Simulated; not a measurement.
Lattice thermal conductivity of AlAs (zinc blende, F-43m) at 300 K from the linearised phonon Boltzmann equation (three-phonon plus isotope scattering) (plane waves, PAW). Reference run: PBEsol, third-order constants from a 54-atom supercell out to 5.2 Å, harmonic mesh 6×6×6, k mesh 6×6×6, scattering mesh 15×15×15. Dynamical quadrupoles are not included in the interpolation of the phonons between the solved wave vectors. Unless called populations, κ holds the coherence term between modes besides the Boltzmann populations.

| run | highest ν (THz) | κ (W/m/K) |
|---|---|---|
| PBEsol, reference | 11.67 | 84 |
| LDA | 11.84 | ? |
| PBE | 11.44 | 89 |

Question: Complete the blanks.

Answer: 
- LDA, κ (W/m/K): 90

The PAW data sets were generated under PBE and serve the other functionals too.

The program is a first-principles code.
